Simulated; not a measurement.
A structure of YSi2 (0 0 1) on Si0.75Ge0.25, ordered (1 1 1) (film strained to the substrate, faces as cut) off equilibrium:

```yaml
crystal:
  lattice:
    - [3.91212, 0.00000, 0.00852]
    - [-3.91212, 6.77616, 0.02607]
    - [3.63873, -2.69506, 28.09138]
  atoms:
    - { symbol: Ge, position: [0.05872, 0.09333, 0.09021] }
    - { symbol: Ge, position: [0.34026, 0.46106, 0.20348] }
    - { symbol: Ge, position: [0.61440, 0.83093, 0.31722] }
    - { symbol: Ge, position: [0.86803, 0.20432, 0.43149] }
    - { symbol: Ge, position: [0.09231, 0.57508, 0.54567] }
    - { symbol: Si, position: [0.06216, 0.59319, 0.08929] }
    - { symbol: Si, position: [0.73864, 0.74590, 0.06099] }
    - { symbol: Si, position: [0.74712, 0.25464, 0.06083] }
    - { symbol: Si, position: [0.34235, 0.96039, 0.20359] }
    - { symbol: Si, position: [0.01885, 0.11249, 0.17618] }
    - { symbol: Si, position: [0.02745, 0.62152, 0.17378] }
    - { symbol: Si, position: [0.61482, 0.33114, 0.31731] }
    - { symbol: Si, position: [0.29345, 0.48304, 0.28956] }
    - { symbol: Si, position: [0.30230, 0.99170, 0.28809] }
    - { symbol: Si, position: [0.86568, 0.70331, 0.43083] }
    - { symbol: Si, position: [0.54775, 0.85619, 0.40325] }
    - { symbol: Si, position: [0.55781, 0.36399, 0.40174] }
    - { symbol: Si, position: [0.08613, 0.07277, 0.54525] }
    - { symbol: Si, position: [0.77030, 0.22629, 0.51748] }
    - { symbol: Si, position: [0.78315, 0.73438, 0.51541] }
    - { symbol: Y, position: [0.26968, 0.46881, 0.72545] }
    - { symbol: Y, position: [0.26868, 0.96986, 0.72585] }
    - { symbol: Si, position: [0.00302, 0.60330, 0.63213] }
    - { symbol: Si, position: [0.00719, 0.10210, 0.62969] }
    - { symbol: Si, position: [0.65212, 0.78067, 0.65865] }
    - { symbol: Si, position: [0.65054, 0.27808, 0.65808] }
    - { symbol: Y, position: [0.16488, 0.52151, 0.88117] }
    - { symbol: Y, position: [0.16635, 0.02171, 0.88108] }
    - { symbol: Si, position: [0.89318, 0.65783, 0.78872] }
    - { symbol: Si, position: [0.88999, 0.15749, 0.78936] }
    - { symbol: Si, position: [0.54090, 0.83303, 0.81589] }
    - { symbol: Si, position: [0.53992, 0.33413, 0.81562] }
    - { symbol: Si, position: [0.78003, 0.72051, 0.97700] }
    - { symbol: Si, position: [0.78038, 0.22187, 0.97679] }
    - { symbol: Si, position: [0.46103, 0.87855, 0.94983] }
    - { symbol: Si, position: [0.46060, 0.37846, 0.94955] }
```

Method: PBE (plane waves to 420 eV, PAW). Scalar-relativistic, without spin–orbit coupling; the runs are not spin-polarised. Its k-point mesh 9×5×1, Fermi–Dirac width 0.05 eV.

Question: What forces act on the atoms (eV/Å, in the order given), and what is the pressure?

Answer: 
| atom | Fx | Fy | Fz |
|---|---|---|---|
| Ge1 | 0.056 | -0.014 | -0.220 |
| Ge2 | -0.005 | -0.006 | -0.069 |
| Ge3 | -0.070 | 0.013 | -0.003 |
| Ge4 | -0.069 | -0.020 | -0.081 |
| Ge5 | -0.005 | 0.023 | -0.311 |
| Si6 | -0.045 | 0.073 | -0.114 |
| Si7 | 0.061 | -0.023 | 0.233 |
| Si8 | -0.026 | -0.100 | 0.260 |
| Si9 | -0.034 | -0.054 | -0.012 |
| Si10 | -0.032 | 0.102 | -0.027 |
| Si11 | -0.017 | -0.018 | 0.120 |
| Si12 | -0.045 | -0.031 | -0.038 |
| Si13 | -0.066 | 0.084 | -0.013 |
| Si14 | -0.023 | -0.032 | 0.043 |
| Si15 | -0.022 | -0.011 | 0.016 |
| Si16 | -0.071 | 0.060 | 0.037 |
| Si17 | -0.029 | -0.037 | 0.118 |
| Si18 | 0.085 | 0.020 | -0.363 |
| Si19 | -0.030 | 0.040 | 0.167 |
| Si20 | 0.013 | -0.045 | 0.161 |
| Y21 | -0.019 | -0.007 | 0.490 |
| Y22 | 0.004 | -0.034 | 0.474 |
| Si23 | -0.032 | 0.018 | -0.013 |
| Si24 | -0.105 | -0.052 | 0.104 |
| Si25 | 0.079 | 0.062 | -0.166 |
| Si26 | 0.149 | -0.054 | -0.220 |
| Y27 | 0.017 | 0.001 | -0.678 |
| Y28 | 0.019 | 0.030 | -0.686 |
| Si29 | 0.005 | -0.020 | 1.102 |
| Si30 | 0.010 | 0.018 | 1.056 |
| Si31 | 0.062 | 0.009 | -0.989 |
| Si32 | 0.085 | 0.004 | -0.948 |
| Si33 | -0.052 | 0.057 | -0.012 |
| Si34 | -0.033 | 0.009 | 0.022 |
| Si35 | 0.099 | -0.022 | 0.298 |
| Si36 | 0.086 | -0.041 | 0.260 |

Pressure: -0.19 GPa.
